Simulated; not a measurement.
Start of a relaxation of zinc blende CdS, (001) cell, strained to CdSe (CdS held in this type, which need not be the stable form; held in plane at the lattice of CdSe):

```yaml
crystal:
  lattice:
    - [4.38166, 0.00000, 0.00000]
    - [0.00000, 4.38166, 0.00000]
    - [0.00000, 0.00000, 5.73694]
  atoms:
    - { symbol: Cd, position: [0.00000, 0.00000, 0.00000] }
    - { symbol: S, position: [0.50000, 0.00000, 0.25000] }
    - { symbol: Cd, position: [0.50000, 0.50000, 0.50000] }
    - { symbol: S, position: [0.00000, 0.50000, 0.75000] }
```

All values below come from PBE (plane waves to 420 eV, PAW). Spin–orbit coupling is left out. Its k-point mesh 7×7×6, Fermi–Dirac width 0.01 eV.

Held fixed: cell quantities a, b, angles; free forces relaxed under 0.01 eV/Å.

### Question
What does it relax into, and how much energy is released?

### Answer
The energy falls by 0.022 eV, and the end has space group I-4m2, which the start had and the run cannot lower.

```yaml
crystal:
  lattice:
    - [4.38166, 0.00000, 0.00000]
    - [0.00000, 4.38166, 0.00000]
    - [0.00000, 0.00000, 5.52511]
  atoms:
    - { symbol: Cd, position: [0.00000, 0.00000, 0.00000] }
    - { symbol: S, position: [0.50000, 0.00000, 0.25000] }
    - { symbol: Cd, position: [0.50000, 0.50000, 0.50000] }
    - { symbol: S, position: [0.00000, 0.50000, 0.75000] }
```
